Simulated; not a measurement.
Input and output of a relaxation of the atoms for a (111) slab of TiPbO3 (cut from a parent of space group no. 99; 15 atoms in the cell).

Method: PBE, PAW files (plane waves).

The change in words: atoms moved at random; relax: default → atoms; relax.f_tol: default → 0.03 eV/Å. Reference geometry:
```
PbTiO3
1.0
    5.60173     0.00000     0.00000
    2.80086     5.19551     0.00000
    0.00000     0.00000    15.98040
Ti Pb O
3 3 9
Direct
  0.38212   0.38567   0.39795
  0.02743   0.09504   0.54253
  0.67274   0.80442   0.68712
  0.04489   0.06012   0.33160
  0.69020   0.76950   0.47618
  0.33551   0.47887   0.62077
  0.59080   0.46830   0.31288
  0.09080   0.46830   0.31288
  0.59022   0.96945   0.31312
  0.23611   0.17768   0.45747
  0.73611   0.17768   0.45747
  0.23553   0.67883   0.45770
  0.88142   0.88706   0.60205
  0.38142   0.88706   0.60205
  0.88084   0.38821   0.60229
```

Reference input (self-consistent single point, DFT, PBE, plane waves, PAW files): kpoints.mp_grid.grid = 4 4 1; hamiltonian.xc = pbe; hamiltonian.pseudopotentials = {kind: paw} (the program's default PAW files); scf.occupations.method = methfessel_paxton; scf.occupations.width = 0.272 eV. This run's input differs from it in these lines:

Input:
```diff
@@ -7,17 +7,17 @@
   atoms:
-    - { symbol: Ti, position: [0.38211700, 0.38566600, 0.39795000] }
-    - { symbol: Ti, position: [0.02742800, 0.09504400, 0.54253300] }
-    - { symbol: Ti, position: [0.67273900, 0.80442200, 0.68711700] }
-    - { symbol: Pb, position: [0.04489100, 0.06011800, 0.33160000] }
-    - { symbol: Pb, position: [0.69020200, 0.76949600, 0.47618300] }
-    - { symbol: Pb, position: [0.33551300, 0.47887400, 0.62076700] }
-    - { symbol: O, position: [0.59079800, 0.46830400, 0.31288300] }
-    - { symbol: O, position: [0.09079800, 0.46830400, 0.31288300] }
-    - { symbol: O, position: [0.59022300, 0.96945300, 0.31312100] }
-    - { symbol: O, position: [0.23610900, 0.17768200, 0.45746700] }
-    - { symbol: O, position: [0.73610900, 0.17768200, 0.45746700] }
-    - { symbol: O, position: [0.23553400, 0.67883100, 0.45770400] }
-    - { symbol: O, position: [0.88142000, 0.88706000, 0.60205000] }
-    - { symbol: O, position: [0.38142000, 0.88706000, 0.60205000] }
-    - { symbol: O, position: [0.88084500, 0.38820900, 0.60228800] }
+    - { symbol: Ti, position: [0.38644600, 0.38498600, 0.39862600] }
+    - { symbol: Ti, position: [0.02413900, 0.09354600, 0.54153800] }
+    - { symbol: Ti, position: [0.67804200, 0.80069300, 0.68743900] }
+    - { symbol: Pb, position: [0.03896500, 0.06558000, 0.33226800] }
+    - { symbol: Pb, position: [0.68056600, 0.77659300, 0.47573300] }
+    - { symbol: Pb, position: [0.33791400, 0.47529800, 0.62227200] }
+    - { symbol: O, position: [0.59059600, 0.46893000, 0.31400100] }
+    - { symbol: O, position: [0.08401600, 0.47270000, 0.31187400] }
+    - { symbol: O, position: [0.59545400, 0.96762300, 0.31419500] }
+    - { symbol: O, position: [0.23151100, 0.18130900, 0.45731400] }
+    - { symbol: O, position: [0.73641700, 0.17598500, 0.45606000] }
+    - { symbol: O, position: [0.24132500, 0.67390400, 0.45787200] }
+    - { symbol: O, position: [0.88469400, 0.88967700, 0.60253500] }
+    - { symbol: O, position: [0.38491200, 0.88150900, 0.60145400] }
+    - { symbol: O, position: [0.88114800, 0.38787100, 0.60088000] }
 kpoints:
@@ -29,2 +29,4 @@
   occupations: { method: methfessel_paxton, width: 0.272 }
+relax:
+  f_tol: 0.03
 output:
```

Log, with long lists cut:

```
   [... SCF lines of the steps left out ...]
relax step   1: F+E_penalty+E_count = -48330.19234444 eV  Δ(F+E_penalty+E_count) = +0.000e0 eV  max|allowed force component| = 4.576e0 eV/Å  Δτ_max = 0.0000 Å  (17 SCF iters, dr2 threshold 2.25e-5 eV, accepted)
relax step   2: F+E_penalty+E_count = -48332.78690797 eV  Δ(F+E_penalty+E_count) = -2.595e0 eV  max|allowed force component| = 4.515e0 eV/Å  Δτ_max = 0.1949 Å  (12 SCF iters, dr2 threshold 1.00e-4 eV, accepted)
   [... lines left out ...]
relax step  21: F+E_penalty+E_count = -48341.34013460 eV  Δ(F+E_penalty+E_count) = -1.194e-3 eV  max|allowed force component| = 4.771e-2 eV/Å  Δτ_max = 0.0086 Å  (6 SCF iters, dr2 threshold 4.81e-6 eV, accepted)
relax step  22: F+E_penalty+E_count = -48341.34110558 eV  Δ(F+E_penalty+E_count) = -9.710e-4 eV  max|allowed force component| = 3.132e-2 eV/Å  Δτ_max = 0.0282 Å  (9 SCF iters, accepted)
relax step  23: F+E_penalty+E_count = -48341.34145716 eV  Δ(F+E_penalty+E_count) = -3.516e-4 eV  max|allowed force component| = 1.988e-2 eV/Å  Δτ_max = 0.0091 Å  (8 SCF iters, accepted)
Stability not checked (fill_not_monotonic)
Free energy (F): -48341.341457 eV
Internal energy: -48341.341475 eV  (E = F + TS)
E sigma→0 (E₀):  -48341.341462 eV
Entropy (-TS):   0.000018 eV (0.001 meV/atom)
Fermi energy:    2.258552 eV
--- Forces (eV/Å), atoms counted from 1 ---
  atom   1  Ti     0.01103152    -0.00071023    -0.01094768
  atom   2  Ti     0.01987884    -0.00625409     0.00440980
  atom   3  Ti    -0.00050494    -0.00373221    -0.00095941
  atom   4  Pb     0.00577600    -0.01175217    -0.00002142
  atom   5  Pb     0.00331446     0.00803154     0.00529459
  atom   6  Pb     0.00509448     0.00098274    -0.00022164
   [... lines left out ...]
    - { symbol: O, position: [0.19827585064376752, 0.7407209559809642, 0.4868037302988817] }
    - { symbol: O, position: [0.8526100534529304, 0.9574367149163995, 0.6280869399297143] }
    - { symbol: O, position: [0.3516970184380661, 0.9251290294862493, 0.6324821233961185] }
    - { symbol: O, position: [0.8702871947813391, 0.4519218713838013, 0.6223300004980475] }
```

The run converged. 

Summary of the result:
```
Property                                                  Value
-----------------------------------------------  --------------
Free energy E − TS (on the zero of these files)  -48341.3415 eV
Gap on the k-point mesh                                 1.69 eV
Pressure averaged over the cell with its vacuum        0.02 GPa
Largest force (vector length)                        0.021 eV/Å
Relaxation steps                                             23
```

The starting cell comes from a database of computed structures (which also holds hypothetical and non-ambient phases and stackings), without a prior relaxation at this level. The slab is cut from that crystal, and its faces start unrelaxed. Its lattice was rescaled in the plane by a random factor within 2.5 % of one. For this run, on top of that: atoms moved at random. Spin-orbit coupling is off. Spin polarisation is off, though cut faces can carry moments; a gap of a slab can lie between surface states. The two faces of this cut differ, and no dipole correction was used.

Cost on one core of a shared machine: roughly 8 min.
